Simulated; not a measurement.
Starting structure for H on the 1x1 (10-10) surface of wurtzite ZnO (cut with top plane O + Zn), one in a 2x1 cell, started at the site 'top O'.

Host crystal: wurtzite ZnO, with a band gap (PBE, scalar-relativistic without spin-orbit coupling).

```xyz
33
Lattice="6.5590 0.0000 0.0000 0.0000 5.2938 0.0000 0.0000 0.0000 28.5000" Properties=species:S:1:pos:R:3 pbc="T T T"
O      1.6397     1.9980     9.5337
O      4.9192     1.9980     9.5337
Zn     1.6397     5.4592     9.8703
Zn     4.9192     5.4592     9.8703
O      0.0000     4.6170    10.4747
O      3.2795     4.6170    10.4747
Zn     0.0000     2.6193    10.3425
Zn     3.2795     2.6193    10.3425
O      0.0000     1.9680    12.3364
O      3.2795     1.9680    12.3364
Zn     0.0000     5.2726    12.4339
Zn     3.2795     5.2726    12.4339
O      1.6397     4.6064    13.3227
O      4.9192     4.6064    13.3227
Zn     1.6397     2.5965    13.2567
Zn     4.9192     2.5965    13.2567
O      1.6397     1.9595    15.1773
O      4.9192     1.9595    15.1773
Zn     1.6397     5.2434    15.2433
Zn     4.9192     5.2434    15.2433
O      0.0000     4.6149    16.1636
O      3.2795     4.6149    16.1636
Zn     0.0000     2.6257    16.0661
Zn     3.2795     2.6257    16.0661
O      0.0000     1.9701    18.0253
O      3.2795     1.9701    18.0253
Zn     0.0000     5.2662    18.1575
Zn     3.2795     5.2662    18.1575
O      1.6397     4.6449    18.9663
O      4.9192     4.6449    18.9663
Zn     1.6397     2.8123    18.6297
Zn     4.9192     2.8123    18.6297
H      1.6397     4.6449    19.9463
```

Computed with PBE (plane waves to 420 eV, PAW).

Model: 33-atom slab, 9.4 Å thick at the start under the adsorbate (thin: gaps and levels are the slab's own), 3x4x1 mesh, Fermi-Dirac 0.01 eV, dipole correction, 16 atoms held, the rest relaxed; symmetry of the start imposed; spin-polarised, no spin-orbit, no U, no dispersion correction. Held atoms (counted from 1): 1, 2, 3, 4, 5, 6, 7, 8, 9, 10, 11, 12, 13, 14, 15, 16.

Problem. Which atoms move most when this structure relaxes, how far, and what energy is gained?

Solution. the energy falls by 0.61 eV. The run ends with a moment of 0.0 μB a cell. At the end it is bonded to O. In PBE it is, or lies within 0.03 eV of, the lowest of the starts that converged. Moves over a fifth of the largest (Å, atoms counted from 1):

| atom | Δx | Δy | Δz |
|---|---|---|---|
| H33 | 0.00 | 0.26 | 0.04 |
| Zn31 | 0.00 | -0.16 | 0.14 |
| Zn27 | -0.12 | 0.04 | -0.08 |
| Zn28 | 0.12 | 0.04 | -0.08 |
| O30 | 0.00 | 0.03 | 0.14 |
| Zn32 | 0.00 | 0.02 | 0.13 |
| O29 | 0.00 | 0.01 | 0.07 |
| O25 | -0.02 | 0.02 | 0.04 |
| O26 | 0.02 | 0.02 | 0.04 |

Path of the relaxation:

```csv
step,E − E_final (eV)
1,0.608
2,0.275
3,0.020
4,0.002
5,0.000
6,0.000
```
